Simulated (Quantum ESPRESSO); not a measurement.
Parameter sweep on SrMg14Zn (P-6m2, 16 atoms in the cell)

```yaml
crystal:
  lattice:
    - [6.49798, 0.00000, 0.00000]
    - [-3.24899, 5.62742, 0.00000]
    - [0.00000, 0.00000, 10.53309]
  atoms:
    - { symbol: Sr, position: [0.00000, 0.00000, 0.50000] }
    - { symbol: Mg, position: [0.99520, 0.49760, 0.00000] }
    - { symbol: Mg, position: [0.50240, 0.00480, 0.00000] }
    - { symbol: Mg, position: [0.50240, 0.49760, 0.00000] }
    - { symbol: Mg, position: [0.01324, 0.50662, 0.50000] }
    - { symbol: Mg, position: [0.49338, 0.98676, 0.50000] }
    - { symbol: Mg, position: [0.49338, 0.50662, 0.50000] }
    - { symbol: Mg, position: [0.16723, 0.83277, 0.23306] }
    - { symbol: Mg, position: [0.66554, 0.83277, 0.76694] }
    - { symbol: Mg, position: [0.16723, 0.33446, 0.23306] }
    - { symbol: Mg, position: [0.16723, 0.83277, 0.76694] }
    - { symbol: Mg, position: [0.66554, 0.83277, 0.23306] }
    - { symbol: Mg, position: [0.16723, 0.33446, 0.76694] }
    - { symbol: Mg, position: [0.66667, 0.33333, 0.25638] }
    - { symbol: Mg, position: [0.66667, 0.33333, 0.74362] }
    - { symbol: Zn, position: [0.00000, 0.00000, 0.00000] }
```

Base run A: LDA (PW92), PseudoDojo standard norm-conserving (LDA) pseudopotentials (Quantum ESPRESSO), self-consistent single point.

Its settings: ecutwfc = 85 Ry; occupations = smearing; smearing = cold; degauss = 0.0073499 Ry; potentials = {Sr: Sr.upf, Mg: Mg.upf, Zn: Zn.upf}; K_POINTS = automatic 3 3 2 0 0 0; conv_thr = 1e-09 Ry; mixing_beta = 0.7.

The starting cell comes from a database of computed structures (which also holds hypothetical and non-ambient phases and stackings), without a prior relaxation at this level.

ΔF is the free energy per atom less that of run A. 

Run A gave: pressure (GPa) -2.01; largest force (eV/Å) 0.167.

Runs:
- B: lattice scaled by 0.97
- C: lattice scaled by 0.97; ecutwfc: 85 Ry → 51 Ry
- D: lattice scaled by 0.985
- E: lattice scaled by 0.985; ecutwfc: 85 Ry → 51 Ry
- F: lattice scaled by 1.015
- G: lattice scaled by 1.015; ecutwfc: 85 Ry → 51 Ry
- H: lattice scaled by 1.03
- I: lattice scaled by 1.03; ecutwfc: 85 Ry → 51 Ry
- J: ecutwfc: 85 Ry → 51 Ry

Task: What does run D change against A?

Result: The free energy falls by 8.9 meV/atom, the pressure goes from -2.01 to -0.63 GPa and the largest force goes from 0.167 to 0.184 eV/Å.

Task: What does run I change against A?

Result: The free energy goes up by 3.04 eV/atom, the pressure goes from -2.01 to -112.9 GPa and the largest force goes from 0.167 to 0.100 eV/Å. Nearly all of the change in energy and pressure is an artefact of the cutoff, which is far too low for these pseudopotentials (run J shows it at the unscaled lattice), and not an effect of the stretched lattice.

Task: What does run E change against A?

Result: The free energy goes up by 3.00 eV/atom, the pressure goes from -2.01 to -125.3 GPa and the largest force goes from 0.167 to 0.160 eV/Å. Here too the unconverged basis makes the jump in energy and the false pressure: at the full cutoff (run D) the same compression lowers the energy.

```
run  ΔF (meV/atom)  pressure (GPa)  largest force (eV/Å)
---  -------------  --------------  --------------------
A             0.00           -2.01                 0.167
B             -7.5            1.08                 0.199
C           2996.4         -129.28                 0.177
D             -8.9           -0.63                 0.184
E           3001.5         -125.34                 0.160
F             17.7           -3.12                 0.144
G           3018.4         -116.86                 0.127
H             42.9           -4.00                 0.113
I           3044.3         -112.86                 0.100
J           3008.0         -121.14                 0.138
```
